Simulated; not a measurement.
**What tensor shear ε_xy = +1.00 % does to BaZrO3**

Consider BaZrO₃ in the cubic perovskite structure (space group Pm-3m, No. 221; a = 4.181 Å). Axes: x, y, z lie along the cube axes.

The change: tensor shear ε_xy = +1.00 % (engineering shear γ = 0.0200); the atoms relax in the strained cell.

All numbers come from PBEsol (plane waves to 420 eV, PAW, without spin-orbit coupling). k-mesh 8×8×8 (Γ-centred); smearing 0.05 eV (Fermi–Dirac).

The volume per atom stays 14.61 Å³ and the space group becomes Cmmm (No. 65) (base: Pm-3m (No. 221)). The shortest interatomic distance stays 209.0 pm and the energy grows by 1.5 meV/atom. The pressure (mean of the normal stresses, compression positive) stays essentially unchanged (-0.01 GPa against 0.01 GPa) and the band gap drops by 0.088 eV (3.17 eV → 3.09 eV) (an upper bound: an edge found on the path is not a true extremum; the base alone). The stress (xx, yy, zz, yz, xz, xy; compression positive) is (0.01, 0.01, 0.01, 0.00, 0.00, -1.71) GPa.

Stability against distortions was not tested.

The program is a quantum-chemistry and plane-wave code.
